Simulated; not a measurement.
## Worked sum: formation energy of the neutral Mg_i in B (R-3m)

Subject: the formation energy of the neutral Mg_i in B (R-3m). Reaction: Mg (hcp) + 12 B (R-3m) → cell A.

A: a supercell of 12 sites of B (R-3m) with Mg off the lattice sites (18 B at 2.20–2.59 Å); spin state with PBE: run without spin.

Setting: static, neutral cells (PAW) whose structures rest at the PBE level. The program runs with its default PAW set. Other levels take these structures. The lattices are those relaxed with PBE, so at other levels the solids can be strained, which adds to the spread. A dispersion term (D3(BJ), or D4 for r2SCAN) was computed beside these levels and is taken off wherever the name lacks it. The cell is small for its defects, so this is an ordered compound on the host's lattice rather than an isolated defect.

Total energies of the cells in eV, at zero smearing width. They compare only within one column; the weights balance every element.

```json
[
 {"cell": "A: B:Mg_i", "atoms": "13", "weight": "+1", "PBE": "-3791.79263", "RPBE": "-3807.40488"},
 {"cell": "Mg (hcp)", "atoms": "2", "weight": "−1/2", "PBE": "-3847.60604", "RPBE": "-3853.23886"},
 {"cell": "B (R-3m)", "atoms": "12", "weight": "−1", "PBE": "-1870.97239", "RPBE": "-1884.05645"}
]
```

PBE: (-3791.79263) − 1/2 × (-3847.60604) − (-1870.97239) = 2.983 eV.

RPBE: (-3807.40488) − 1/2 × (-3853.23886) − (-1884.05645) = 3.271 eV.

What follows from the PBE value: Putting one Mg into every 12-atom cell of boron, with the host's lattice held fixed, costs 2.98 eV against Mg (hcp) and B (R-3m). An equilibrium share of isolated defects can't be drawn from it, since the Mg atoms in neighbouring cells interact; that needs larger supercells.
